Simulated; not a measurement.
Band offsets of ZnS less Si at a (110) junction, both in the zinc blende type on the lattice of Si, plain interfaces, from a 5/13 superlattice relaxed at PBE. r2SCAN ran on that geometry too; HSE06 ran only on the bulk cells of Si and strained ZnS, at their PBE geometries and on coarser meshes.

Levels used, each named beside its values: PBE (plane waves to 420 eV, PAW); r2SCAN (plane waves to 500 eV, PAW); HSE06 (plane waves to 420 eV, PAW). Geometries and values that name no level are of the first. No spin–orbit coupling; PBE gaps are too small against experiment. Its k-point mesh 6×5×1, Fermi–Dirac width 0.01 eV. HSE06 ran on meshes of its own (5×4×5); its edges and gaps are taken over the mesh and over extra points off it, mostly where PBE has its edges.

| level | valence offset (eV) | conduction offset (eV) | alignment |
|---|---|---|---|
| PBE | -1.28 | +0.08 | – |
| r2SCAN | -1.43 | +0.30 | – |
| HSE06 edges, PBE line-up | ___ | ___ | – |

Q: Some entries are withheld; supply them.

A: 
- HSE06 edges, PBE line-up, valence offset (eV): -1.67
- HSE06 edges, PBE line-up, conduction offset (eV): +0.34

Against the last row, PBE's valence offset differs by +0.39 eV and its conduction offset by -0.26 eV (PBE less that row).
